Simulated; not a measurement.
**ZrO2, pressure series**

The reference is ZrO2 (space group Pca2_1, No. 29; a = 5.257 Å, b = 5.050 Å, c = 5.070 Å).

Cell and atoms are relaxed at each pressure. Band edges are read from a Γ-centred 5×5×5 mesh and lines between high-symmetry points. A conduction-band minimum off these points would be missed, so the pressure at which the minimum moves to Y is uncertain.

Calculations: PBEsol (PAW; 420 eV plane waves; scalar-relativistic without spin-orbit coupling).

| case | shortest interatomic distance | gap character | band gap | smallest direct gap |
|---|---|---|---|---|
| base | 2.035 Å | indirect, Γ → k = (0.200, 0.400, 0.400) in the run's primitive reciprocal basis | 3.86 eV | 3.97 eV |
| pressure −2 GPa | 2.039 Å | indirect, Γ → k = (0.200, 0.400, 0.400) in the run's primitive reciprocal basis | 3.84 eV | 3.97 eV |
| pressure −1 GPa | 2.037 Å | indirect, Γ → k = (0.200, 0.400, 0.400) in the run's primitive reciprocal basis | 3.85 eV | 3.97 eV |
| pressure 0.3 GPa | 2.034 Å | indirect, Γ → Y | 3.87 eV | 3.97 eV |
| pressure 0.7 GPa | 2.033 Å | indirect, Γ → Y | 3.87 eV | 3.97 eV |
| pressure 1.5 GPa | … | indirect, Γ → Y | … | 3.97 eV |
| pressure 3 GPa | 2.029 Å | indirect, Γ → Y | 3.89 eV | 3.98 eV |
| pressure 10 GPa | 2.015 Å | indirect, Γ → Y | 3.98 eV | 4.00 eV |

**Question.** Fill in the withheld entries from the trend.

**Answer.** 
- pressure 1.5 GPa, shortest interatomic distance: 2.032 Å
- pressure 1.5 GPa, band gap: 3.88 eV

Load acts through the strain it causes; cell and atoms are relaxed under it. Whether these cells are dynamically stable was not tested. Competing high-pressure phases were not computed. This is not the structure that ZrO2 has at room temperature and ambient pressure.
